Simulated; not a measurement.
# How the band gap of SiO2 (P4₁2₁2, No. 92) moves with the method

No measured gap is used here.

```tsv
level (code)	value (eV)	cell (Å³/atom)
LDA	5.53 (direct)	14.11
PBE	5.77 (direct)	14.11
PBEsol	___	14.11
PBE-D3(BJ)	___	13.87
r²SCAN	___	14.11
r²SCAN+rVV10	6.35 (direct)	13.48
dielectric-dependent PBEsol hybrid	10.26 (direct)	14.27
HSE06	7.56 (direct)	14.11
PBE0	8.33 (direct)	14.11
r²SCAN0	8.68 (direct)	14.27
```

Question: What belongs in the gaps?

Answer: 
- PBEsol, value (eV): 5.71 (direct)
- PBE-D3(BJ), value (eV): 5.65 (direct)
- r²SCAN, value (eV): 6.39 (direct)

Computed values are for a static lattice.  The dielectric-dependent PBEsol hybrid took an exact-exchange fraction of 0.440 (1/ε∞ as computed). Values are at measured cells, from two published structures (14.27 Å³/atom for the dielectric-dependent hybrid and r²SCAN0, 14.11 for the others), except for two levels: PBE-D3(BJ) at the level's own equilibrium cell; r²SCAN+rVV10 at the level's own relaxed cell. Cutoffs and k meshes differ between the levels. The program's density-functional and Hartree–Fock values are scalar-relativistic unless marked +SOC, with PAW data made under PBE.
